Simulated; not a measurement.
System: BiFeO3 (R3m, No. 160, 10 atoms in the cell; start mp-22949; a measured phase of this formula has another space group). Method: LDA (plane waves, PAW).

Numerical settings: plane-wave cutoff 520 eV, 8×8×8 k mesh, Fermi–Dirac smearing 0.01 eV, antiferromagnetic order (the two Fe atoms of the 10-atom cell have opposite moments), scalar-relativistic PAW data made under PBE.

Cell (relaxed at this level):

```cif
data_Bi3Fe3O9
_chemical_formula_sum 'Fe3 Bi3 O9'
_space_group_name_H-M_alt 'R3m :H'
_space_group_IT_number 160
_space_group_name_Hall 'R 3 -2"'
_cell_length_a 5.50149
_cell_length_b 5.50149
_cell_length_c 6.84956
_cell_angle_alpha 90.000
_cell_angle_beta 90.000
_cell_angle_gamma 120.000
loop_
_atom_site_label
_atom_site_type_symbol
_atom_site_symmetry_multiplicity
_atom_site_Wyckoff_symbol
_atom_site_fract_x
_atom_site_fract_y
_atom_site_fract_z
_atom_site_occupancy
Fe1 Fe 3 a 0.00000 0.00000 0.95919 1
Bi1 Bi 3 a 0.00000 0.00000 0.51743 1
O1 O 9 b 0.35152 0.17576 0.08353 1
```
(The calculation used a cell of 10 atoms; values per cell refer to that cell.)

**Question.** Predict the band gap, smallest direct gap on the k points sampled and direct gap at Γ.

**Answer.** 
- band gap = 0.22 eV
- smallest direct gap on the k points sampled = 0.22 eV
- direct gap at Γ = 0.99 eV

Note: the magnetic order was assumed, not searched for or taken from measurement.

Spin–orbit coupling is not included; it can close the smallest gap of 0.22 eV.

The computed numbers hold no vibrational or temperature effects.

Cost on a shared machine: roughly 2.3 core-minutes.

A start named mp-… is a Materials Project structure, which need not be a measured phase.
